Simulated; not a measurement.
How the equilibrium volume per atom of HfGe2 (model structure, started from the C49 type, Cmcm, No. 63, 6 atoms in the cell) moves with the method

No measured value is used here.

```csv
level (code),value (Å³/atom)
PBE,18.15
PBEsol,17.41
PBE-D3(BJ),(withheld)
```

Q: Some entries are withheld; supply them.

A: 
- PBE-D3(BJ), value (Å³/atom): 17.52

Density-functional levels without +SOC have no spin–orbit coupling. The program's density-functional and Hartree–Fock values are scalar-relativistic unless marked +SOC, with PAW data made under PBE.

A model structure was made by putting elements into a prototype or built by hand; it is no filed structure, need not be a known phase, and can be a saddle point held by its symmetry.
